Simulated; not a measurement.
**Be interstitial in metastable zinc-blende AlN**

Calculation: PBE, PAW (plane waves to 420 eV). The supercell holds 64 host sites (2×2×2 repeats of the unit cell), with a 2×2×2 shifted k-point sampling for the final energies. Site at the start: void with 4Al nearest. Energies of charged states are corrected for periodic images (point charge plus alignment at distant sites). Dielectric constants: PBE linear response of the host. Host gap at this level: 3.31 eV. A cell of this size leaves errors of a few tenths of an eV. Levels are measured in PBE's own, too narrow, gap. Spin–orbit coupling is left out. Each state is the lowest found from its start.

Formation energies E_f are given with the Fermi level at the valence-band maximum. Chemical conditions: N-rich (Δμ(Be) = -1.71 eV, bounded by Be3N2 (P6_3/mmc); only phases computed here count, gases as isolated molecules at 0 K). Reference phases: Be: hcp Be.

The name describes the start; the neighbours show where the added atom ended.

| charge | moment (μB) | largest move off a lattice site (Å) | neighbours of the added atom at the end (Å) | image correction with alignment (eV) | E_f, N-rich (eV) |
|---|---|---|---|---|---|
| +2 | not spin-polarised | 0.14 | N 1.77, N 1.77, N 1.77, N 1.77 | 1.21 | -0.68 |
| +1* | 1.0 | 0.15 | N 1.77, N 1.77, N 1.77, N 1.77 | – | – |
| 0* | not spin-polarised | 0.16 | N 1.77, N 1.77, N 1.77, N 1.78 | – | – |

* At this level the carrier isn't localised at the defect: at charge +1 electrons occupy the conduction band; at charge 0 electrons occupy the conduction band. Such a state is shallow or no state of the defect, and this cell gives it no level.

No other site or start that was run ended lower by more than 0.1 eV.

Flagged in the runs: a doubtful potential alignment.
